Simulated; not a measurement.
Consider a 24-atom cell of Hf(Si,Ge)O4 started in the zircon structure, site fractions Si 0.250, Ge 0.750, short-range order -0.33 among the nearest mixed sites of the first mixed sublattice (0 is random, a negative value favours unlike neighbours), space group P-4m2 at the end, an ordered arrangement that its symmetry holds. Its start:

```xyz
24
Lattice="0.0000 0.0000 -6.1865 0.0000 6.7082 0.0000 6.7082 0.0000 0.0000" Properties=species:S:1:pos:R:3 pbc="T T T"
Hf     0.0000     0.0000    -0.0556
Hf     3.3541     3.3541    -3.0376
Hf     0.0000     3.3541    -4.6399
Hf     3.3541     0.0000    -1.5466
Ge     3.3541     0.0000    -4.6399
Si     0.0000     3.3541    -1.5466
Ge     0.0000     0.0000    -3.1336
Ge     3.3541     3.3541     0.0403
O      3.3541     2.0872    -1.1652
O      0.0000     5.4394    -4.3382
O      4.6241     0.0000    -5.8451
O      1.2241     3.3541    -2.6486
O      6.7082     1.2688    -4.3382
O      3.3541     4.6210    -1.1652
O      2.0841     0.0000    -5.8451
O      5.4841     3.3541    -2.6486
O      3.3541     1.2700    -3.4347
O      0.0000     4.5782    -0.4447
O      1.2669     0.0000    -1.9281
O      4.6230     3.3541    -4.9416
O      3.3541     5.4382    -3.4347
O      0.0000     2.1300    -0.4447
O      2.0853     3.3541    -4.9416
O      5.4413     0.0000    -1.9281
```

Levels used, each named beside its values: PBE (plane waves to 420 eV, PAW); PBE with spin-orbit coupling (plane waves to 420 eV, PAW); HSE06 (plane waves to 420 eV, PAW). Geometries and values that name no level are of the first. Values not marked SOC have no spin–orbit coupling; PBE gaps are too small against experiment. Its k-point mesh 4×4×4, Fermi–Dirac width 0.01 eV. HSE06 ran on meshes of its own (3×3×3); its edges and gaps are taken over the mesh and over extra points off it, mostly where PBE has its edges.

Problem. Predict the alloy's volume, bond lengths and gap.

Solution. 
- volume per atom: 11.73 Å³
- Hf–O bonds (within 1.22 times the sum of covalent radii): 2.217 Å on average, from 2.115 to 2.356 (32)
- Ge–O bonds (within 1.22 times the sum of covalent radii): 1.760 Å on average, from 1.759 to 1.761 (12)
- Ge–Hf bonds (within 1.22 times the sum of covalent radii): 3.120 Å on average, from 3.099 to 3.142 (6)
- O–Si bonds (within 1.22 times the sum of covalent radii): 1.650 Å on average, from 1.650 to 1.650 (4)
- PBE gap over the mesh and listed points off it: 4.23 eV
- HSE06 gap (3×3×3 mesh): 6.08 eV
- PBE+SOC gap over the mesh and listed points off it: 4.23 eV
